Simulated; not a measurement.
Unnamed-code run on CdTe (F-43m, 2 atoms in the cell): self-consistent single point

Method: PBE, PAW files (plane waves; the unnamed code).

Input:

Unnamed-code input:
```yaml
# CdTe
crystal:
  lattice:
    - [0.00000000, 3.24000000, 3.24000000]
    - [3.24000000, 0.00000000, 3.24000000]
    - [3.24000000, 3.24000000, 0.00000000]
  atoms:
    - { symbol: Cd, position: [0.00000000, 0.00000000, 0.00000000] }
    - { symbol: Te, position: [0.25000000, 0.25000000, 0.25000000] }
basis:
  ecutwfc: 420.0
kpoints:
  mp_grid:
    grid: [5, 5, 5]
hamiltonian:
  xc: pbe
  pseudopotentials:
    paw: { folder: ./paw }
    kind: paw
scf:
  occupations:
    method: fermi_dirac
    width: 0.05
output:
  forces: true
  eigenvalues: true
  stress: true
```

Log, with long lists cut:

```
Pseudopotentials: kind: paw
Pseudopotential: Cd, paw, valence charge 20
Pseudopotential: Te, paw, valence charge 16
Crystal: 2 atoms, lattice volume = 68.024 Å³
Basis set: ecut = 420 eV, 1363 PW (Γ), exchange–correlation on 64×64×64 points (8 copies of the dense FFT grid, shifted against one another)
Bands: 22, of which v1, the nominal top of the filled ones, is band 18 counted from 1 (17 counted from 0)
Symmetry: 24 space group operations
Space group: F-43m (ITA 216), of the structure as read, at distance tolerance 4.1e-5 Å
k-points: 10 of 125 (time reversal used)
Initial density: superposition of atomic densities (chi_scale 0.1, normalization cell, long waves kept (reshape's long-wave potential 0.00 eV rms))
Initial wavefunctions: pseudopotential atomic-orbital guess
Eigensolver: davidson
Functional: x = pbe(κ = 0.804, μ = 0.2195149727645171), c = pbe(β = 0.06672455060314922)
SCF iter   1: F=—  HF=-15235.476040 eV  |F-HF|=—  |Δ(HF+E_count)|=         —  Δρ=2.12e-2  dr2=2.11e-1  ethr=3.10e-3  ⟨swp⟩=7.5  Hψ=1131  notcnv=0
all-band conjugate gradients solve this SCF's bands
preconditioner: auto → none
SCF iter   2: F=—  HF=-15235.451171 eV  |F-HF|=—  |Δ(HF+E_count)|=   2.49e-2  Δρ=8.94e-3  dr2=4.47e-2  ethr=5.85e-4  ⟨swp⟩=4.0  Hψ=555  notcnv=0
SCF iter   3: F=—  HF=-15235.453626 eV  |F-HF|=—  |Δ(HF+E_count)|=   2.46e-3  Δρ=4.35e-3  dr2=7.97e-3  ethr=1.24e-4  ⟨swp⟩=2.0  Hψ=340  notcnv=0
SCF iter   4: F=—  HF=-15235.454676 eV  |F-HF|=—  |Δ(HF+E_count)|=   1.05e-3  Δρ=5.54e-4  dr2=8.02e-5  ethr=2.21e-5  ⟨swp⟩=2.2  Hψ=435  notcnv=0
SCF iter   5: F=—  HF=-15235.454751 eV  |F-HF|=—  |Δ(HF+E_count)|=   7.51e-5  Δρ=1.07e-4  dr2=5.03e-6  ethr=2.23e-7  ⟨swp⟩=2.4  Hψ=359  notcnv=0
SCF iter   6: F=—  HF=-15235.454752 eV  |F-HF|=—  |Δ(HF+E_count)|=   1.55e-6  Δρ=2.84e-5  dr2=4.79e-7  ethr=1.40e-8  ⟨swp⟩=2.0  Hψ=361  notcnv=0
SCF iter   7: F=-15235.454752 eV  HF=-15235.454752 eV  |F-HF|=1.38e-8  |Δ(HF+E_count)|=   7.51e-9  Δρ=3.43e-6  dr2=8.89e-9  ethr=2.78e-10  ⟨swp⟩=7.1  Hψ=1037  notcnv=0
SCF 1 converged in 7 iterations: F = -15235.454752 eV  dr2 = 8.89e-9
SCF converged after 7 iterations
Free energy (F): -15235.454752 eV
Harris-Foulkes:  -15235.454752 eV  (|F-HF|=1.38e-8)
Internal energy: -15235.454741 eV  (E = F + TS)
E sigma→0 (E₀):  -15235.454747 eV
Entropy (-TS):   -0.000011 eV (-0.006 meV/atom)
Fermi energy:    7.878363 eV
--- Per-component energies (eV) ---
  E_band       = -789.723407
  E_kinetic    = 613.218361
  E_local      = -5808.981805  (includes V_loc(G=0)·N_el)
  E_nonlocal   = 186.584752
  E_hartree    = 2736.716197
  E_xc         = -278.885178
  E_vxc        = -297.895277  (∫ρ·V_xc dr)
  E_paw        = -8772.083175  (= ΣΔE_a)
  E_vpaw       = -956.077401  (= ΣTr[D̂ρ^β])
  E_aug_tail   = 0.000394  (compensation charges beyond the density's cutoff)
  E_ewald      = -3912.024287
  E_smearing   = -0.000011  (= −TS)
  E_closure    = 0.000000  (closes the sum)
  Σ components = -15235.454752   (vs F -15235.454752, Δ=0.00e0)
--- Forces (eV/Å), atoms counted from 1 ---
  atom   1  Cd     0.00000000    -0.00000000     0.00000000
  atom   2  Te    -0.00000000     0.00000000    -0.00000000
  max |Σ_I F_I| component: 1.85e-17 eV/Å
--- Stress (GPa, compression-positive) ---
        2.662186      -0.000000      -0.000000
       -0.000000       2.662186       0.000000
       -0.000000       0.000000       2.662186
  P = ⅓ Tr σ = 2.6622 GPa (26.622 kbar)
  The stress holds the Pulay correction. Without it, at fixed plane waves, as pw.x and ABINIT print it: P = 2.6361 GPa
--- Band table (eV; the first three rows and the last of 10) ---
  k-point 0: bands = ["-94.6651", "-55.7221", "-55.7221", "-55.7221", "-28.5378", "-28.5378", "-28.5378", "-28.5297", "-28.5297", "-3.7079", "-0.8226", "-0.8226", "-0.8226", "-0.5623", "-0.5623", "7.4667", "7.4667", "7.4667", "8.2345", "12.0792", [...]
  k-point 1: bands = ["-94.6651", "-55.7222", "-55.7221", "-55.7221", "-28.5378", "-28.5377", "-28.5377", "-28.5296", "-28.5296", "-3.5697", "-0.7972", "-0.7972", "-0.6993", "-0.5634", "-0.5634", "5.3254", "7.1594", "7.1594", "9.4161", "12.3975", [...]
  k-point 2: bands = ["-94.6651", "-55.7222", "-55.7221", "-55.7221", "-28.5378", "-28.5375", "-28.5375", "-28.5296", "-28.5296", "-3.3477", "-0.7637", "-0.7637", "-0.5559", "-0.5559", "-0.3182", "3.3708", "6.7535", "6.7535", "9.3300", "12.6934", [...]
  k-point 9: bands = ["-94.6651", "-55.7222", "-55.7222", "-55.7222", "-28.5379", "-28.5375", "-28.5372", "-28.5297", "-28.5294", "-3.2213", "-0.7096", "-0.7028", "-0.5979", "-0.5543", "-0.0780", "3.3843", "5.1156", "5.7418", "11.3565", "11.8423", [...]
```

The run converged in 7 iterations.

The starting cell has typed, rounded lattice constants, without a prior relaxation at this level. Spin-orbit coupling is off. The unnamed code's pressure includes its estimate of the finite-basis (Pulay) stress.
